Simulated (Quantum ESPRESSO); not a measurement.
**Short convergence ladders for the (001) slab of NaF (cut from a parent of space group no. 225; 8 atoms in the cell)**

```
CELL_PARAMETERS angstrom
      3.28373     0.00000     0.00000
     -3.28373     3.28373     0.00000
      0.00000     0.00000    20.96580
ATOMIC_POSITIONS crystal
  F  0.00000 0.50000 0.44463
  F  0.00000 0.00000 0.33388
  F  0.00000 0.50000 0.66612
  F  0.00000 0.00000 0.55537
  Na 0.00000 0.00000 0.44463
  Na 0.00000 0.50000 0.33388
  Na 0.00000 0.00000 0.66612
  Na 0.00000 0.50000 0.55537
```

Base method: PBE, GBRV 1.5 ultrasoft (PBE) pseudopotentials (plane waves; Quantum ESPRESSO 7.5).

Base settings: ecutwfc = 40 Ry; ecutrho = 200 Ry; occupations = smearing; smearing = fermi-dirac; degauss = 0.000734986 Ry; mixing_mode = local-TF; potentials = {F: f_pbe_v1.4.uspp.F.UPF, Na: na_pbe_v1.5.uspp.F.UPF}; K_POINTS = automatic 5 5 1 0 0 0; conv_thr = 1e-10 Ry; mixing_beta = 0.3.

The count of work is k-points × plane waves × bands × iterations; it is no time. 

**The k-point mesh**

Only quantities that move along the ladder and can be compared are tabulated.

```tsv
K_POINTS	free energy less the last step's (meV/atom)	count of work / last
automatic 3 3 1 0 0 0	1.09	0.030
automatic 5 5 1 0 0 0	0.01	0.057
automatic 6 6 1 0 0 0	0.00	0.095
automatic 26 26 1 0 0 0	0.00	1.0
```

Coarsest K_POINTS that holds the free energy within 0.5 meV/atom of the last step, with all finer ones: automatic 5 5 1 0 0 0, at 0.057 of the last step's count of work; the step before is off by 1.1 meV/atom.

**The depth of the slab**

On the (001) slab of NaF (cut from a parent of space group no. 225; 4 atoms in the cell), and deeper slabs.

The mesh stays at the base's, so the ladder's end is converged at best in this setting alone.

Only quantities that move along the ladder and can be compared are tabulated.

| atoms | gap on the mesh (eV) | count of work / last |
|---|---|---|
| 4 | 5.441 | 0.028 |
| 8 | 5.578 | 0.087 |
| 16 | 5.622 | 0.47 |
| 24 | 5.632 | 1.0 |

Smallest size that holds the gap on the mesh within 0.1 eV of the last step, with all finer ones: 8, at 0.087 of the last step's count of work; the step before is off by 0.19 eV.

On the base run: the starting cell has typed, rounded lattice constants, without a prior relaxation at this level. The slab is cut from that crystal, and its faces are unrelaxed. Its lattice was rescaled by up to half a per cent. Spin polarisation is off, though cut faces can carry moments; a gap of a slab can lie between surface states.
